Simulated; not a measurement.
Start of a relaxation of (GaAs)2/(InAs)7 zinc blende (111) superlattice on InAs:

```yaml
crystal:
  lattice:
    - [4.37499, 0.00000, 0.00000]
    - [-2.18749, 3.78885, 0.00000]
    - [0.00000, 0.00000, 31.27961]
  atoms:
    - { symbol: Ga, position: [0.00000, 0.00000, 0.00000] }
    - { symbol: As, position: [0.00000, 0.00000, 0.07529] }
    - { symbol: Ga, position: [0.33333, 0.66667, 0.10038] }
    - { symbol: As, position: [0.33333, 0.66667, 0.17566] }
    - { symbol: In, position: [0.66667, 0.33333, 0.20421] }
    - { symbol: As, position: [0.66667, 0.33333, 0.28984] }
    - { symbol: In, position: [0.00000, 0.00000, 0.31839] }
    - { symbol: As, position: [0.00000, 0.00000, 0.40402] }
    - { symbol: In, position: [0.33333, 0.66667, 0.43256] }
    - { symbol: As, position: [0.33333, 0.66667, 0.51820] }
    - { symbol: In, position: [0.66667, 0.33333, 0.54674] }
    - { symbol: As, position: [0.66667, 0.33333, 0.63237] }
    - { symbol: In, position: [0.00000, 0.00000, 0.66092] }
    - { symbol: As, position: [0.00000, 0.00000, 0.74655] }
    - { symbol: In, position: [0.33333, 0.66667, 0.77510] }
    - { symbol: As, position: [0.33333, 0.66667, 0.86073] }
    - { symbol: In, position: [0.66667, 0.33333, 0.88927] }
    - { symbol: As, position: [0.66667, 0.33333, 0.97490] }
```

Computed with PBE (plane waves to 420 eV, PAW). No spin–orbit coupling. Its k-point mesh 9×9×1, Fermi–Dirac width 0.01 eV.

Held fixed: cell quantities a, b, angles; free forces relaxed under 0.02 eV/Å.

Task: What does it relax into, and how much energy is released?

Result: The energy falls by 0.145 eV, and the end has space group P3m1, which the start had and the run cannot lower.

```yaml
crystal:
  lattice:
    - [4.37499, 0.00000, 0.00000]
    - [-2.18749, 3.78885, 0.00000]
    - [0.00000, 0.00000, 31.43845]
  atoms:
    - { symbol: Ga, position: [0.00000, 0.00000, 0.99631] }
    - { symbol: As, position: [0.00000, 0.00000, 0.07575] }
    - { symbol: Ga, position: [0.33333, 0.66667, 0.09879] }
    - { symbol: As, position: [0.33333, 0.66667, 0.17811] }
    - { symbol: In, position: [0.66667, 0.33333, 0.20643] }
    - { symbol: As, position: [0.66667, 0.33333, 0.29158] }
    - { symbol: In, position: [0.00000, 0.00000, 0.32001] }
    - { symbol: As, position: [0.00000, 0.00000, 0.40513] }
    - { symbol: In, position: [0.33333, 0.66667, 0.43357] }
    - { symbol: As, position: [0.33333, 0.66667, 0.51867] }
    - { symbol: In, position: [0.66667, 0.33333, 0.54714] }
    - { symbol: As, position: [0.66667, 0.33333, 0.63223] }
    - { symbol: In, position: [0.00000, 0.00000, 0.66074] }
    - { symbol: As, position: [0.00000, 0.00000, 0.74579] }
    - { symbol: In, position: [0.33333, 0.66667, 0.77433] }
    - { symbol: As, position: [0.33333, 0.66667, 0.85933] }
    - { symbol: In, position: [0.66667, 0.33333, 0.88793] }
    - { symbol: As, position: [0.66667, 0.33333, 0.97328] }
```
